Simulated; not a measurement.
Base system: C in the diamond structure (space group Fd-3m, No. 227).

```
C
1.0
    0.00000     1.78579     1.78579
    1.78579     0.00000     1.78579
    1.78579     1.78579     0.00000
C
2
Cartesian
  0.00000   0.00000   0.00000
  0.89289   0.89289   0.89289
```

Cartesian axes are those of the cell as printed.

All numbers come from PBE/PAW, no spin-orbit coupling.

Modification: compressive biaxial strain of 1.25 % in the plane normal to [111], as in epitaxy on a mismatched substrate; the out-of-plane cell vector and the atoms relax.

Problem. What happens to the out-of-plane strain?

Solution. The out-of-plane strain amounts to +0.13 %.

Stability against distortions was not tested.
